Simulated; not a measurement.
Convergence study of the k-point mesh for a (110) slab of W (cut from a parent of space group no. 229; 5 atoms in the cell)

```
W
1.0
    2.72296     0.00000     0.00000
   -3.63061     2.56723     0.00000
    0.00000     0.00000    22.89318
W
5
Direct
  0.00000   0.00000   0.30577
  0.00000   0.50000   0.40288
  0.00000   0.00000   0.50000
  0.00000   0.50000   0.59712
  0.00000   0.00000   0.69423
```

Method of the run: PBE, PAW files (plane waves).

Base settings: basis.ecutwfc = 420 eV; kpoints.mp_grid.grid = 10 10 1; hamiltonian.xc = pbe; hamiltonian.pseudopotentials = {kind: paw} (the program's default PAW files); scf.occupations.method = fermi_dirac; scf.occupations.width = 0.1 eV.

Only quantities that move along the ladder and can be compared are tabulated.

The count of work is k-points × plane waves × bands × iterations; it is no time. Core times come from one kind of shared machine, to one figure; runs under 30 s give none.

The starting cell has typed, rounded lattice constants, without a prior relaxation at this level. The slab is cut from that crystal, and its faces are unrelaxed. Its lattice was rescaled by up to half a per cent. Spin polarisation is off.

```csv
kpoints.mp_grid.grid,free energy less the last step's (meV/atom),largest difference of a force vector from the last step's (eV/Å),count of work / last,core time / last (rough)
4 4 1,29.23,0.390,0.0087,–
5 5 1,-6.89,0.081,0.010,–
6 6 1,-11.26,0.111,0.015,–
7 7 1,14.53,0.063,0.018,–
8 8 1,4.09,0.026,0.026,–
9 9 1,-5.89,0.017,0.031,–
10 10 1,5.82,0.047,0.035,–
11 11 1,3.03,0.015,0.045,–
13 13 1,-1.99,0.006,0.061,–
15 15 1,1.87,0.021,0.072,–
17 17 1,-1.05,0.014,0.091,–
20 20 1,-0.65,0.001,0.12,–
24 24 1,-0.11,0.006,0.18,0.2
28 28 1,-0.02,0.003,0.24,0.2
33 33 1,0.00,0.002,0.32,0.3
39 39 1,0.02,0.001,0.45,0.4
45 45 1,-0.02,0.000,0.59,0.5
53 53 1,0.00,0.000,1.0,1
```

Coarsest kpoints.mp_grid.grid that holds the free energy within 0.5 meV/atom of the last step, with all finer ones: 24 24 1, at 0.18 of the last step's count of work and about 0.2 of the last step's time; the step before is off by 0.65 meV/atom.

Coarsest kpoints.mp_grid.grid that holds the forces within 0.01 eV/Å of the last step, with all finer ones: 20 20 1, at 0.12 of the last step's count of work; the step before is off by 0.014 eV/Å.

Keys are those of the program.
